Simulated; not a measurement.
Start of a relaxation of fluorite-type NiSi2 (0 0 1) on Si0.875Ge0.125, ordered (0 0 1), P on 2 of 2 substrate sites at each interface (film strained to the substrate, faces as cut), prepared with a machine-learned potential:

```xyz
42
Lattice="5.5003 0.0000 -0.0809 0.0000 5.5003 0.0548 1.9183 -2.4993 23.7223" Properties=species:S:1:pos:R:3 pbc="T T T"
Ge     5.4696     0.3195     3.3923
Si     2.7058     3.0777     3.5156
Si     1.3753     4.4212     4.9163
Si     4.1034     1.6938     4.8416
P      2.7910     0.5402     0.9434
P      5.4074     3.1631     0.8842
Si     4.0041     4.4625     2.0952
Si     1.3128     1.7841     2.1086
Ge     5.5693     0.2584     8.9211
Si     2.8363     3.0001     8.9598
Si     1.5140     4.3513    10.4017
Si     4.2134     1.6600    10.3314
Si     2.7680     0.2869     6.2034
Si     5.5194     3.0377     6.1911
Si     4.1581     4.3863     7.5787
Si     1.4333     1.6612     7.5948
P      2.6252     0.5074    11.5444
P      5.3745     3.2656    11.5286
Ni     1.9042     1.4709    17.5733
Ni     4.6554    -1.2814    17.5017
Ni     4.5578     1.4738    14.9103
Ni     1.8065    -1.2741    14.9340
Ni     2.0506     1.2693    22.6609
Ni     4.8047    -1.4815    22.5962
Ni     4.7084     1.3702    20.0408
Ni     1.9597    -1.3794    20.0518
Si     3.2526     2.8271    16.2648
Si     5.9957     0.0836    16.1973
Si     5.9741     2.7911    16.2473
Si     3.2212     0.0458    16.2657
Si     6.2834     2.3792    13.4392
Si     3.5378    -0.3654    13.4571
Si     3.1556     2.7631    13.7672
Si     5.9117     0.0061    13.6881
Si     3.3483     2.7332    21.4939
Si     6.0970    -0.0225    21.4209
Si     6.1612     2.6798    21.4547
Si     3.4107    -0.0722    21.4718
Si     6.0329     2.7854    18.8405
Si     3.2851     0.0350    18.8535
Si     3.3300     2.7681    18.9059
Si     6.0792     0.0182    18.8374
```

Calculation: PBE (plane waves to 420 eV, PAW). No spin–orbit coupling; the runs are not spin-polarised. Its k-point mesh 5×5×1, Fermi–Dirac width 0.05 eV.

Held fixed: cell quantities a, b, gamma; free forces relaxed under 0.04 eV/Å.

What does it relax into, and how much energy is released?

The energy falls by 0.956 eV, and the end has space group P1.

```xyz
42
Lattice="5.5000 0.0003 -0.0993 0.0016 5.4985 0.1517 1.8403 -2.0811 23.8330" Properties=species:S:1:pos:R:3 pbc="T T T"
Ge     5.6559     0.5801     3.5355
Si     2.7685     3.4677     3.6710
Si     1.5061     4.7146     5.1986
Si     4.2175     2.0046     4.9042
P      3.2373     1.1854     0.9837
P      5.0762     3.0225     1.0007
Si     4.1589     4.8041     2.2856
Si     1.4440     2.0910     2.2600
Ge     5.7333     0.4485     9.0282
Si     2.9623     3.2197     9.1445
Si     1.6432     4.5253    10.6231
Si     4.3496     1.8191    10.4713
Si     2.9042     0.6082     6.3320
Si     5.6011     3.3036     6.3574
Si     4.2626     4.6526     7.7778
Si     1.5418     1.9331     7.7521
P      2.5844     0.8150    11.6477
P      5.3418     3.5715    11.6743
Ni     1.7450     1.6107    17.6360
Ni     4.4852    -1.1471    17.5108
Ni     4.4455     1.6781    14.9592
Ni     1.6939    -1.0705    14.9307
Ni     1.8366     1.4667    22.8449
Ni     4.5780    -1.2901    22.7184
Ni     4.5388     1.5341    20.1826
Ni     1.7806    -1.2085    20.1604
Si     3.0988     3.0112    16.3181
Si     5.8485     0.2618    16.1935
Si     5.8365     3.0247    16.2788
Si     3.0852     0.2753    16.2526
Si     6.2267     2.6568    13.5544
Si     3.4799    -0.0883    13.5283
Si     3.1113     3.0252    13.6870
Si     5.8625     0.2747    13.5591
Si     3.1889     2.8682    21.6720
Si     5.9357     0.1226    21.5320
Si     5.9375     2.8681    21.6231
Si     3.1898     0.1222    21.5966
Si     5.8906     2.9442    18.9432
Si     3.1388     0.1949    18.9173
Si     3.1372     2.9465    18.9897
Si     5.8866     0.1983    18.8480
```
